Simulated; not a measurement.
The parent structure is RbBr in the rock salt structure (space group Fm-3m, No. 225; a = 7.0177 Å).

Structures relaxed with PBE, PAW, 420 eV (no spin-orbit coupling).

Base:

Simulated powder pattern, Cu Kα, λ = 1.54184 Å (kinematic, ideal powder, no thermal factors, no anomalous dispersion; the 8 strongest lines at most, above 2 %, up to 2θ = 90°):

```tsv
2θ (°)	I/Imax (%)	hkl
25.38	100	(200)
36.20	78	(220)
44.73	28	(222)
52.13	13	(400)
58.85	37	(420)
65.12	27	(422)
82.47	18	(442)
88.02	12	(620)
```

After one change:

Simulated powder pattern, Cu Kα, λ = 1.54184 Å (kinematic, ideal powder, no thermal factors, no anomalous dispersion; the 8 strongest lines at most, above 2 %, up to 2θ = 90°):

```tsv
2θ (°)	I/Imax (%)
26.86	100
38.36	76
47.45	27
55.37	13
62.59	35
69.36	26
82.15	8.2
88.36	18
```

Q: Which change produced these results?
A. pressure 0.3 GPa
B. pressure 10 GPa
C. pressure 0.7 GPa
D. pressure 3 GPa

A: D, pressure 3 GPa. Its volume per atom is 36.55 Å³ against 43.20 Å³, and its space group is Fm-3m (No. 225).

Load acts through the strain it causes; cell and atoms are relaxed under it. Stability against distortions was not tested. No other phases were tried under pressure.
